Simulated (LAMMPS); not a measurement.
Atomistic model of a symmetric tilt boundary about [111] in Cu (fcc), boundary plane (4-51) of one grain on (5-4-1) of the other.

Computed with classical force field (static), pair style eam/alloy, file Cu_mishin1.eam.alloy; code LAMMPS.

- boundary energy (lowest found) = 0.775 J/m²
- excess volume = 0.24 Å
- Σ = 21
- rotation about the axis = 21.79 °
- disorientation (full cubic symmetry) = 21.79 °
- largest excess energy of an atom = 0.26 eV
- lattice constant at 0 K = 3.615 Å
- cost = very roughly 90 core-seconds

Potential: file Cu_mishin1.eam.alloy of the LAMMPS distribution; its header cites Mishin, Phys Rev B, 63, 224106 (2001).
